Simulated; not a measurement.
## Worked sum: energy of the reaction between neutral defects in AlN (wurtzite, P6₃mc)

Subject: the energy of the reaction between neutral defects in AlN (wurtzite, P6₃mc). Reaction: cell B + Al (fcc) → cell A. Negative: the products are lower in energy.

A: a supercell of 72 sites of AlN (wurtzite, P6₃mc) with B off the lattice sites (1 N at 1.35 Å); an odd number of electrons; spin state with PBE: net moment 1.0 μB a cell.

B: a supercell of 72 sites of AlN (wurtzite, P6₃mc) with B on an Al site (4 N at 1.66–1.70 Å); spin state with PBE: run without spin.

The program with PAW potentials; structures come from PBE relaxations, nuclei static, no net charge. The program runs with its default PAW set. Other levels take these structures. The lattices are those relaxed with PBE, so at other levels the solids can be strained. Larger cells are relaxed from a start prepared with the learned potential CHGNet, on a coarser mesh till forces fall under 0.03 eV/Å, which some starts already meet. A dispersion term (D3(BJ), or D4 for r2SCAN) was computed beside these levels and is taken off wherever the name lacks it. Spin states are those reached from the starting moments, not proven ground states. Cell A has symmetry Cm within 0.02 Å and got no random move, so less symmetric positions, which may lie lower, weren't tried. Cell B has symmetry P3m1 within 0.02 Å and got no random move, so less symmetric positions, which may lie lower, weren't tried.

Total energies of the cells in eV, at zero smearing width. They compare only within one column; the weights balance every element.

| cell | atoms | weight | r2SCAN |
|---|---|---|---|
| A: AlN:B_i | 73 | +1 | -33575.62796 |
| B: AlN:B_Al | 72 | −1 | -33038.40986 |
| Al (fcc) | 1 | −1 | -540.40590 |

r2SCAN: (-33575.62796) − (-33038.40986) − (-540.40590) = 3.188 eV.

What follows from the r2SCAN value: Per mole of the reaction as written, 3.188 eV × 96.485 = 307.6 kJ.
